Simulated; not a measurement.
A 188-atom cell of In vacancy in crystalline InGaZnO4 (ordered Ga and Zn layers), charge −3, off equilibrium (a step of a relaxation). The numbers are results of PBE, PAW (plane waves to 420 eV), not measurements. Γ-point k-points, no spin polarisation. The relaxation began from host sites, with small random moves.

```
188
Lattice="-5.034 8.719 0.000 10.068 0.000 0.000 0.000 0.000 -26.111" Properties=species:S:1:pos:R:3 pbc="T T T"
In     1.678     0.969   -17.497
In     0.001     1.933    -8.740
Ga     0.001     0.000   -20.556
Ga     1.675     0.971   -11.832
Ga    -0.005     1.939    -3.110
Zn     0.000    -0.001    -5.636
Zn     1.671     0.960   -23.156
Zn     0.002     1.935   -14.410
O      0.005     0.004    -3.257
O     -0.001    -0.005    -7.684
O     -0.001    -0.002   -18.556
O     -0.003     0.001   -22.518
O      1.676     0.967    -9.864
O      1.680     0.967   -13.832
O      1.677     0.966   -20.509
O      1.951     1.136   -25.006
O     -0.004     2.181    -1.252
O     -0.002     1.949    -5.164
O      0.000     1.937   -11.876
O      0.000     1.934   -16.399
In     3.289    -0.003    -0.099
In     5.030     0.968   -17.492
In     3.356     1.936    -8.760
Ga     3.361    -0.002   -20.552
Ga     5.034     0.968   -11.839
Ga     3.363     1.946    -3.173
Zn     3.357    -0.006    -5.682
Zn     5.027     0.963   -23.194
Zn     3.357     1.939   -14.411
O      3.369     0.021    -3.281
O      3.355    -0.001    -7.710
O      3.357    -0.003   -18.552
O      3.367    -0.010   -22.506
O      5.037     0.968    -9.870
O      5.033     0.966   -13.834
O      5.033     0.972   -20.504
O      5.037     0.950   -25.144
O      3.379     1.950    -1.237
O      3.362     1.940    -5.199
O      3.356     1.936   -11.872
O      3.353     1.938   -16.397
In     6.778    -0.002    -0.106
In     8.390     0.966   -17.492
In     6.712     1.937    -8.758
Ga     6.706    -0.002   -20.545
Ga     8.388     0.967   -11.833
Ga     6.703     1.941    -3.172
Zn     6.709     0.001    -5.676
Zn     8.366     0.967   -23.155
Zn     6.711     1.933   -14.413
O      6.688     0.025    -3.281
O      6.712    -0.004    -7.709
O      6.709     0.001   -18.548
O      6.695    -0.008   -22.502
O      8.392     0.970    -9.866
O      8.390     0.970   -13.831
O      8.388     0.967   -20.520
O      8.130     1.127   -25.012
O      6.695     1.952    -1.232
O      6.710     1.945    -5.200
O      6.712     1.936   -11.873
O      6.710     1.938   -16.401
In    -1.643     2.858    -0.098
In     0.001     3.870   -17.493
In    -1.680     4.842    -8.758
Ga    -1.678     2.909   -20.554
Ga    -0.002     3.876   -11.834
Ga    -1.685     4.843    -3.127
Zn    -1.673     2.914    -5.677
Zn     0.001     3.873   -23.149
Zn    -1.676     4.841   -14.412
O     -1.699     2.909    -3.275
O     -1.681     2.908    -7.712
O     -1.679     2.902   -18.552
O     -1.678     2.922   -22.505
O      0.003     3.871    -9.867
O      0.000     3.874   -13.833
O     -0.004     3.880   -20.489
O      0.005     3.914   -25.089
O     -1.687     4.842    -1.174
O     -1.670     4.849    -5.164
O     -1.679     4.840   -11.875
O     -1.677     4.840   -16.400
In     1.648     2.855    -0.096
In     3.354     3.872   -17.500
In     1.681     4.842    -8.756
Ga     1.677     2.910   -20.551
Ga     3.355     3.876   -11.837
Ga     1.684     4.834    -3.128
Zn     1.673     2.908    -5.673
Zn     3.348     3.871   -23.193
Zn     1.678     4.841   -14.412
O      1.701     2.907    -3.280
O      1.683     2.909    -7.709
O      1.677     2.904   -18.557
O      1.677     2.923   -22.501
O      3.357     3.873    -9.873
O      3.356     3.875   -13.833
O      3.361     3.869   -20.502
O      3.350     3.886   -25.152
O      1.694     4.834    -1.183
O      1.668     4.848    -5.163
O      1.676     4.844   -11.873
O      1.679     4.841   -16.397
In     5.033     2.902    -0.104
In     6.710     3.873   -17.498
In     5.035     4.845    -8.761
Ga     5.035     2.905   -20.563
Ga     6.710     3.875   -11.839
Ga     5.041     4.832    -3.171
Zn     5.033     2.912    -5.706
Zn     6.718     3.870   -23.197
Zn     5.038     4.843   -14.414
O      5.033     2.906    -3.287
O      5.033     2.908    -7.725
O      5.033     2.901   -18.552
O      5.035     2.903   -22.536
O      6.711     3.875    -9.871
O      6.712     3.872   -13.837
O      6.707     3.872   -20.503
O      6.718     3.873   -25.152
O      5.026     4.819    -1.229
O      5.032     4.844    -5.197
O      5.035     4.845   -11.875
O      5.030     4.840   -16.402
In    -3.396     5.881    -0.090
In    -1.680     6.779   -17.495
In    -3.360     7.749    -8.748
Ga    -3.353     5.806   -20.550
Ga    -1.681     6.784   -11.839
Ga    -3.346     7.757    -3.097
Zn    -3.350     5.818    -5.673
Zn    -1.670     6.776   -23.148
Zn    -3.354     7.751   -14.412
O     -3.363     5.790    -3.280
O     -3.356     5.811    -7.708
O     -3.359     5.812   -18.553
O     -3.343     5.800   -22.508
O     -1.681     6.780    -9.870
O     -1.677     6.778   -13.832
O     -1.678     6.777   -20.499
O     -1.644     6.763   -25.086
O     -3.151     7.630    -1.237
O     -3.347     7.748    -5.152
O     -3.357     7.751   -11.874
O     -3.355     7.750   -16.398
In     0.005     5.819    -0.105
In     1.677     6.779   -17.493
In    -0.001     7.752    -8.758
Ga    -0.002     5.813   -20.539
Ga     1.677     6.781   -11.836
Ga     0.004     7.759    -3.130
Zn     0.001     5.814    -5.685
Zn     1.672     6.776   -23.145
Zn     0.000     7.750   -14.415
O     -0.001     5.812    -3.210
O      0.000     5.811    -7.718
O     -0.001     5.810   -18.542
O      0.003     5.810   -22.501
O      1.679     6.785    -9.869
O      1.674     6.780   -13.830
O      1.675     6.783   -20.492
O      1.651     6.777   -25.078
O     -0.002     7.766    -1.183
O     -0.002     7.740    -5.164
O     -0.002     7.750   -11.872
O     -0.003     7.747   -16.399
In     3.382     5.880    -0.091
In     5.032     6.781   -17.492
In     3.360     7.753    -8.752
Ga     3.351     5.806   -20.552
Ga     5.034     6.782   -11.838
Ga     3.349     7.737    -3.104
Zn     3.346     5.812    -5.682
Zn     5.042     6.776   -23.146
Zn     3.352     7.749   -14.409
O      3.366     5.788    -3.284
O      3.357     5.813    -7.710
O      3.356     5.813   -18.551
O      3.337     5.801   -22.505
O      5.034     6.783    -9.869
O      5.034     6.782   -13.834
O      5.035     6.776   -20.516
O      5.043     6.468   -25.007
O      3.146     7.644    -1.245
O      3.346     7.746    -5.138
O      3.357     7.750   -11.874
O      3.352     7.748   -16.395
```

Which atoms (counted from 1) feel the largest forces, and how much energy is released by the end of this relaxation?


```csv
atom,Fx,Fy,Fz,size (eV/Å)
In42,-0.18,0.39,0.38,0.57
In126,0.04,-0.46,0.19,0.50
In21,0.18,0.27,0.31,0.45
In168,0.22,-0.30,0.23,0.44
O143,-0.15,0.15,-0.33,0.39
O185,0.23,-0.06,-0.28,0.37
```
Relaxation lowers the energy by 0.14 eV.
